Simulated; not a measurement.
## Response to strain in CsBr

Base system: CsBr in the CsCl type structure (space group Pm-3m, No. 221; a = 4.3890 Å). Axes: x, y, z lie along the cube axes.

Strains are applied to the cell and any free atomic positions relax; under biaxial strain the out-of-plane vector relaxes too.

All numbers come from PBE, scalar-relativistic without spin-orbit coupling.

Candidates:
(a) biaxial strain −2.12 %, plane normal [110], relaxed out of plane
(b) tensor shear ε_xz = −0.79 %
(c) uniaxial strain ε_xx = +1.63 %

Notes on the quantities. energy relative to the base: free energy F.

**Question.** Order them by energy relative to the base, highest first.

**Answer.** (a) biaxial strain −2.12 %, plane normal [110], relaxed out of plane (+3.0 meV/atom), (c) uniaxial strain ε_xx = +1.63 % (+0.9 meV/atom), (b) tensor shear ε_xz = −0.79 % (+0.2 meV/atom)

Whether these cells are dynamically stable was not tested.
